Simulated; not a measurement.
Reference: GaSb (F-43m), r2SCAN with spin-orbit coupling, rigid bands (plane waves, PAW); axes and stresses refer to this cell.

```
GaSb
1.0
    0.00000     3.05585     3.05585
    3.05585     0.00000     3.05585
    3.05585     3.05585     0.00000
Ga Sb
1 1
Direct
  0.00000   0.00000   0.00000
  0.25000   0.25000   0.25000
```

- hole conductivity mass = 0.29 mₑ
- Seebeck coefficient, p-type 1e19 cm⁻³ = 192 μV/K
- band gap = 0.28 eV

Change: biaxial stress in (111) of 1.8 GPa (compression positive). What happens to hole conductivity mass, Seebeck coefficient, p-type 1e19 cm⁻³, band gap?

hole conductivity mass drops to 0.167 mₑ; Seebeck coefficient, p-type 1e19 cm⁻³ falls to 149 μV/K; band gap increases to 0.36 eV.

Masses are for dilute carriers at 300 K, harmonic means over directions unless an axis is named. Seebeck coefficients are for the stated density at 300 K, with one relaxation time for all states and whether or not that doping can be reached. Stresses and pressures are the targets of the relaxation.  The structure type is held under load, also where the real crystal would transform.
